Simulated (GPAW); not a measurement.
# Input and output of a self-consistent single point for a (001) slab of BiTeBr (cut from a parent of space group no. 156; 3 atoms in the cell) (GPAW)

Level of theory: PBE, GPAW PAW datasets PBE (gpaw-data 1.0.1) (plane waves; GPAW).

This input was run:

```python
from ase import Atoms
from ase.units import GPa
from gpaw import GPAW

atoms = Atoms(['Bi', 'Te', 'Br'],
              cell=[[4.335919, 0.000000, 0.000000],
                    [-2.167959, 3.755016, 0.000000],
                    [0.000000, 0.000000, 19.594600]],
              scaled_positions=[[0.000000, 0.000000, 0.503205],
                                [0.333333, 0.666667, 0.591724],
                                [0.666667, 0.333333, 0.408276]],
              pbc=True)

calc = GPAW(mode={'name': 'pw', 'ecut': 550},
            xc='PBE',
            kpts=(9, 9, 1),
            occupations={'name': 'methfessel-paxton', 'width': 0.2, 'order': 0},
            nbands=-9,
            convergence={'density': 1e-05},
            symmetry={'symmorphic': False, 'tolerance': 0.0005},
            maxiter=120,
            txt='-')

atoms.calc = calc

energy = atoms.get_potential_energy()
print('Energy (eV):', round(energy, 6))
forces = atoms.get_forces()
print('Forces (eV/Ang):')
print(forces.round(5))
stress = atoms.get_stress()
print('Stress (GPa, Voigt):', (stress / GPa).round(4))
```

The program printed (abridged):

```
Input parameters:
  convergence: {density: 1e-05}
  kpts: [9 9 1]
  maxiter: 120
  mode: {ecut: 550,
         name: pw}
  nbands: -9
  occupations: {name: methfessel-paxton,
                order: 0,
                width: 0.2}
  symmetry: {symmorphic: False,
             tolerance: 0.0005}
  xc: PBE

species:
  Bi:
    name: Bismuth
    Z: 83.0
    valence: 15
    core: 68
    charge: 0.0
    file: Bi.PBE.gz

    # Using partial waves for Bi as LCAO basis

  Te:
    name: Tellurium
    Z: 52.0
    valence: 6
    core: 46
    charge: 0.0
    file: Te.PBE.gz

    # Using partial waves for Te as LCAO basis

  Br:
    name: Bromine
    Z: 35.0
    valence: 7
    core: 28
    charge: 0.0
    file: Br.PBE.gz

    # Using partial waves for Br as LCAO basis

Reference energy: -840541.314116  # eV

Spin-paired calculation

Convergence criteria:
 Maximum [total energy] change in last 3 cyles: 0.0005 eV / valence electron
 Maximum integral of absolute [dens]ity change: 1e-05 electrons / valence electron
 Maximum integral of absolute [eigenst]ate change: 4e-08 eV^2 / valence electron
 Maximum number of scf [iter]ations: 120

Symmetries present (total): 6
Symmetries with fractional translations: 0
81 k-points: 9 x 9 x 1 Monkhorst-Pack grid
12 k-points in the irreducible part of the Brillouin zone
       k-points in crystal coordinates                weights
   0:     0.00000000    0.00000000    0.00000000          1/81
   1:     0.11111111    0.00000000    0.00000000          6/81
   2:     0.22222222   -0.11111111    0.00000000          6/81
   [... 7 lines left out ...]
          ...
  11:     0.44444444    0.44444444    0.00000000          6/81

Wave functions: Plane wave expansion
  Cutoff energy: 550.000 eV
  Number of coefficients (min, max): 9321, 9379
  Pulay-stress correction: 0.000000 eV/Ang^3 (de/decut=0.000000)

Occupation numbers: Methfessel-Paxton:
  width: 0.2000  # eV
  order: 0

Eigensolver

Densities:
  Coarse grid: 24*24*108 grid
  Fine grid: 48*48*216 grid
  Total Charge: 0.000000

Density mixing:
  Method: separate
  Backend: pulay
  Linear mixing parameter: 0.05
  old densities: 5
  Damping of long wavelength oscillations: 50

Hamiltonian:
  XC and Coulomb potentials evaluated on a 48*48*216 grid
  External potential:
    NoExternalPotential

XC parameters: PBE with 2 nearest neighbor stencil

Number of atoms: 3
Number of atomic orbitals: 17
Number of bands in calculation: 23
Number of valence electrons: 28
Bands to converge: occupied

Density initialized from atomic densities
  17 bands from LCAO basis set
  6 bands from random numbers

Atomic positions and initial magnetic moments

Positions:
   0 Bi     0.000000    0.000000    9.860101    ( 0.0000,  0.0000,  0.0000)
   1 Te    -0.000002    2.503345   11.594595    ( 0.0000,  0.0000,  0.0000)
   2 Br     2.167962    1.251671    8.000005    ( 0.0000,  0.0000,  0.0000)

Unit cell:
           periodic     x           y           z      points  spacing
  1. axis:    yes    4.335919    0.000000    0.000000    24     0.1565
  2. axis:    yes   -2.167959    3.755016    0.000000    24     0.1565
  3. axis:    yes    0.000000    0.000000   19.594600   108     0.1814

  Lengths:   4.335919   4.335919  19.594600
  Angles:   90.000000  90.000000 119.999994

Effective grid spacing dv^(1/3) = 0.1724

     iter     time        total  log10-change:
                         energy   eigst   dens
iter:   1 --:--:--   -11.308472
iter:   2 --:--:--   -11.215622   -1.90  -1.23
iter:   3 --:--:--   -10.982353   -2.15  -1.28
iter:   4 --:--:--   -10.983794   -2.99  -1.57
iter:   5 --:--:--   -10.996481   -2.69  -1.65
iter:   6 --:--:--   -10.985322c  -3.56  -1.99
iter:   7 --:--:--   -10.983760c  -3.80  -2.21
iter:   8 --:--:--   -10.981568c  -4.16  -2.34
iter:   9 --:--:--   -10.980234c  -4.28  -2.55
iter:  10 --:--:--   -10.980233c  -5.39  -2.98
iter:  11 --:--:--   -10.980304c  -5.18  -3.00
iter:  12 --:--:--   -10.980291c  -5.66  -3.15
iter:  13 --:--:--   -10.980294c  -5.88  -3.31
iter:  14 --:--:--   -10.980294c  -6.46  -3.62
iter:  15 --:--:--   -10.980293c  -6.71  -3.65
iter:  16 --:--:--   -10.980292c  -7.41c -3.80
iter:  17 --:--:--   -10.980291c  -7.38  -3.83
iter:  18 --:--:--   -10.980289c  -7.35  -3.90
iter:  19 --:--:--   -10.980288c  -7.33  -3.99
iter:  20 --:--:--   -10.980288c  -8.58c -4.53
iter:  21 --:--:--   -10.980288c  -9.49c -4.72
iter:  22 --:--:--   -10.980288c  -9.34c -4.76
iter:  23 --:--:--   -10.980288c -10.20c -4.99
iter:  24 --:--:--   -10.980288c -10.34c -5.00
iter:  25 --:--:--   -10.980288c -10.40c -5.01c

Converged after 25 iterations.

Dipole moment: (-0.931858, 0.538008, 0.112198) |e|*Ang

Energy contributions relative to reference atoms: (reference = -840541.314116)

Kinetic:        +29.083958
Potential:      -28.895530
External:        +0.000000
XC:              -9.817652
Entropy (-ST):   -0.000000
Local:           -1.351064
SIC:             +0.000000
--------------------------
Free energy:    -10.980288
Extrapolated:   -10.980288

Showing only first 2 kpts
 Kpt  Band  Eigenvalues  Occupancy
  0    12     -3.36047    2.00000
  0    13     -3.36046    2.00000
  0    14     -1.47827    0.00000
  0    15     -0.50117    0.00000

  1    12     -3.44213    2.00000
  1    13     -3.10768    2.00000
  1    14     -1.02082    0.00000
  1    15     -0.44636    0.00000

Fermi level: -2.24760

Gap: 1.587 eV
Transition (v -> c):
  (s=0, k=2, n=13, [0.22, -0.11, 0.00]) -> (s=0, k=0, n=14, [0.00, 0.00, 0.00])
Direct/indirect transitions are different
Direct gap: 1.882 eV
Transition at: (s=0, k=0, n=13, [0.00, 0.00, 0.00])
Energy (eV): -10.980288

Forces in eV/Ang:
  0 Bi    0.00000    0.00000   -0.21655
  1 Te   -0.00000    0.00000    0.09428
  2 Br    0.00000   -0.00000    0.12295

Stress tensor:
     0.000009    -0.000000     0.000000
    -0.000000     0.000009    -0.000000
     0.000000    -0.000000     0.000273
Stress (GPa, Voigt): [ 0.0015  0.0015  0.0437 -0.      0.     -0.    ]
```

The run converged in 25 iterations. GPAW prints stress with tension positive.

The starting cell comes from a database of computed structures (which also holds hypothetical and non-ambient phases and stackings), without a prior relaxation at this level. The slab is cut from that crystal, and its faces are unrelaxed. Its lattice was rescaled in the plane by a random factor within 2.5 % of one. Spin-orbit coupling is off. Spin polarisation is off, though cut faces can carry moments. The two faces of this cut differ, and no dipole correction was used. The log's line on a gap gives a spacing of levels on this mesh, which the program prints for metals too.

Cost on one core of a shared machine: roughly 40 s.
